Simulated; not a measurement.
Input:

```
HfN
1.0
    0.00000     2.25082     2.25082
    2.25082     0.00000     2.25082
    2.25082     2.25082     0.00000
N Hf
1 1
Cartesian
  0.00000   0.00000   0.00000
  2.25082   2.25082   2.25082
```

No spin polarisation.

A single point on ZrN with a change (Zr → Hf), its geometry relaxed with PBEsol.

The values are results of r2SCAN, no spin-orbit coupling, not measurements. Settings: 18×18×18 k-points, 0.05 eV Fermi–Dirac smearing.

Problem. Predict the band gap.

Solution. Zero.

Problem. What pressure does the calculation give?

Solution. 4.6 GPa.

Single points use the geometry relaxed with PBEsol. No phonon test of stability was made. All final runs are without spin polarisation. The cell was made from ZrN by this change: Zr → Hf.
